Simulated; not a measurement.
P: response to strain

The parent structure is P (space group Cmce, No. 64; a = 3.323 Å, b = 10.186 Å, c = 4.158 Å; layered, stacked along the Cartesian y axis; relaxed with 0.1 eV smearing).

Strains are applied to the cell and any free atomic positions relax.

Calculations: PBE-D3(BJ) (PAW; 420 eV plane waves; scalar-relativistic without spin-orbit coupling), earlier PAW set.

Notes on the quantities. pressure: mean of the normal stresses, compression positive.

| isotropic strain (%) | pressure (GPa) |
|---|---|
| -2.52 | 3.8 |
| -1.34 | 2.0 |
| 0 | 0.0 |
| 0.65 | ? |
| 0.89 | -1.1 |
| 1.99 | -2.4 |

Q: Fit P = P₀ − Bδ + Cδ² with δ = (1 + ε)³ − 1 to the rows shown and predict the withheld row.

A: Least squares on the printed values gives P₀ = 0.0 GPa, B = 45.1 GPa (at held cell shape), C = 82.3 GPa (largest residual 0.0 GPa); this predicts -0.8 GPa, and the run gives -0.9 GPa, in agreement.

Stability against distortions was not tested.
